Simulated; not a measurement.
In a bare MgO wire along [100], square section, 32 atoms a period, the lowest empty band has its minimum at Γ and lies 0.016 eV higher 0.0485 Å⁻¹ away along the axis.

All values below come from PBE (plane waves to 420 eV, PAW). Mesh 1×1×8. No spin polarisation. It repeats along c; a and b span vacuum. An idealised model, cut from the bulk lattice. It is then relaxed, to a period of 4.05 Å, but keeps the symmetry and the number of atoms a period of its start, so it need not be a minimum against all distortions.

Estimate the electron mass along the axis.

For a parabola ΔE = ħ²Δk²/2m, and ħ²/2mₑ = 3.810 eV Å². So m/mₑ = 3.810 × 0.0485²/0.016 = 0.56. The curvature over a step a third as long gives 0.56; the band is close to a parabola here.
